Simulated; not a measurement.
By hand: energy change on adding Cu to slab B from Cu (fcc)

This concerns the energy change on adding Cu to slab B from Cu (fcc). Reaction: cell B + Cu (fcc) → cell A. Negative: the products are lower in energy.

A: a slab of MoS2 (P6₃/mmc) cut along (0001), 97 atoms, hexagonal cell of 12.60 Å (137.4 Å²), symmetry P-3m1 within 0.02 Å, 9.3 Å thick under 16 Å of vacuum, in-plane vectors held at the crystal's; planes from bottom to top: S16 | Mo16 | S16 | Cu | S16 | Mo16 | S16; added, foreign or displaced atoms, within the planes: Cu bound to 6 S at 2.38 Å; partly filled levels (a metallic host or states in the gap) with PBE; against B it holds Cu more, on a cell with 16 atoms a plane. Spin state of A with PBE: no moments.

B: a slab of MoS2 (P6₃/mmc) cut along (0001), 96 atoms, hexagonal cell of 12.60 Å (137.4 Å²), symmetry P-3m1 within 0.02 Å, 9.2 Å thick under 16 Å of vacuum, in-plane vectors held at the crystal's; planes from bottom to top: (S16 | Mo16 | S16) × 2, in two layers with no bond between them; all atoms within 0.5 Å of the crystal's sites, so no reconstruction; spin state with PBE: run without spin.

Setting: static, neutral cells (PAW) whose structures rest at the PBE+D3(BJ) level. The program runs with its default PAW set. Other levels take these structures. The lattices are those relaxed with PBE+D3(BJ), so at other levels the solids can be strained, which adds to the spread. Larger cells are relaxed from a start prepared with the learned potential CHGNet till forces fall under 0.03 eV/Å, which some starts already meet. A dispersion term (D3(BJ), or D4 for r2SCAN) was computed beside these levels and is taken off wherever the name lacks it. The PAW files were made for PBE and serve at the other functionals too. Space groups of crystals are read within 0.01 Å. The d electrons get no Hubbard U. Cell A has symmetry P-3m1 within 0.02 Å and got no random move, so less symmetric positions, which may lie lower, weren't tried.

Total energies of the cells in eV, at zero smearing width. They compare only within one column; the weights balance every element.

| cell | atoms | weight | r2SCAN | RPBE |
|---|---|---|---|---|
| A: MoS2(0001) slab with Cu | 97 | +1 | -223657.33044 | -223480.11587 |
| B: MoS2(0001) slab | 96 | −1 | -217027.60022 | -216851.26768 |
| Cu (fcc) | 1 | −1 | -6631.23756 | -6630.32356 |

r2SCAN: (-223657.33044) − (-217027.60022) − (-6631.23756) = 1.507 eV.

RPBE: (-223480.11587) − (-216851.26768) − (-6630.32356) = 1.475 eV.

What follows from the r2SCAN value: Per mole of the reaction as written, 1.507 eV × 96.485 = 145.4 kJ.
